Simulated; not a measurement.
This concerns the reaction energy. Reaction: 1/2 CuF2 (P2₁/c) + Li (bcc) → LiF (rock salt) + 1/2 Cu (fcc). The sign is products less reactants.

LiF (rock salt, Fm-3m), 2 atoms in the cell, k-point mesh 14×14×14 on the run's own vectors.
Space group Fm-3m (No. 225); a = b = c = 4.000 Å, α = β = γ = 90.00°

```csv
atom,site,symmetry,x,y,z
Li,4a,m-3m,0.0000,0.0000,0.0000
F,4b,m-3m,0.5000,0.5000,0.5000
```
(The calculation used a cell of 2 atoms; values per cell refer to that cell.)

Cu (fcc, Fm-3m), 1 atom in the cell; spin state with PBE: run without spin, k-point mesh 28×28×28 on the run's own vectors. Conventional cell: a = b = c = 3.5631 Å, α = β = γ = 90.00°.

CuF2 (P2₁/c), 6 atoms in the cell; metallic (partly filled levels) with PBE; spin state with PBE: parallel moments, net moment 2.0 μB a cell, k-point mesh 10×8×8 on the run's own vectors.
```
CuF2
1.0
    3.32653     0.00000    -0.00653
    0.00000    -4.57821     0.00000
   -0.59825     0.00000    -4.62985
Cu F
2 4
Direct
  0.00000   0.50000   0.50000
  0.50000   0.00000   0.00000
  0.96981   0.80031   0.20573
  0.03019   0.19969   0.79427
  0.53019   0.30031   0.29427
  0.46981   0.69969   0.70573
```

Li (bcc, Im-3m), 1 atom in the cell, k-point mesh 24×24×24 on the run's own vectors. Conventional cell: a = b = c = 3.3221 Å, α = β = γ = 90.00°.

Computed with an electronic-structure code (plane waves, PAW), the program's default PAW set, cutoff 420 eV, 500 eV for r2SCAN. The structures are at rest with PBE+D3(BJ); other levels are single points on them. HSE06 runs on coarser k-point meshes, mended by the PBE difference between the two meshes. Some cells are metallic or hold partly filled levels, where a hybrid on a coarse mesh is less sure. Neutral cells; Fermi-Dirac smearing of at most 0.10 eV in the solids, energies taken to zero width. The lattices are those relaxed with PBE+D3(BJ), so at other levels the solids can be strained, which adds to the spread. A dispersion term (D3(BJ), or D4 for r2SCAN) was computed beside these levels and is taken off wherever the name lacks it. The PAW files were made for PBE and serve at the other functionals too. Space groups of crystals are read within 0.01 Å. Nuclei at rest; no vibrational terms. The structures are the rest points that the relaxations reached, not proven lowest. The d electrons get no Hubbard U. No search over spin orders was made beyond those shown. The state moves with the level: CuF2 (P2₁/c) is free of partly filled levels with r2SCAN but metallic or partly filled with PBE. The state moves with the level: CuF2 (P2₁/c) is free of partly filled levels with r2SCAN+D4 but metallic or partly filled with PBE. The state moves with the level: CuF2 (P2₁/c) is free of partly filled levels with HSE06 but metallic or partly filled with PBE. Where moments are parallel, another order may lie lower.

Problem. What value does PBE+D3(BJ) give?

Solution. -3.91 eV, for 1/2 CuF2 (P2₁/c) + Li (bcc) → LiF (rock salt) + 1/2 Cu (fcc).

Problem. What do the other levels give, and how wide is the spread?

Solution. 
```tsv
Method	value (eV)	less PBE+D3(BJ)
r2SCAN	-3.63	0.28
r2SCAN+D4	-3.68	0.23
HSE06	-3.36	0.55
```

The levels shown span 0.55 eV, from PBE+D3(BJ) (-3.91) to HSE06 (-3.36).

The program is a first-principles code.
